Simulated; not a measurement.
How the enthalpy of formation of HfGe₂ (Cmcm, No. 63, 6 atoms in the cell) moves with the method

No measured value is used here.

```csv
level (code),value (eV/atom)
PBE,[?]
PBEsol,-0.564
PBE-D3(BJ),-0.560
```

### Question
What belongs in the gaps?

### Answer

- PBE, value (eV/atom): -0.467

Density-functional levels without +SOC have no spin–orbit coupling, which shifts binding energies of heavy elements. PBE, PBE-D3(BJ): the relaxation could not lower the start's symmetry, so the cell can be a saddle point above a distorted one. Each level is taken at its own relaxed cell. The program's density-functional and Hartree–Fock values are scalar-relativistic unless marked +SOC, with PAW data made under PBE.
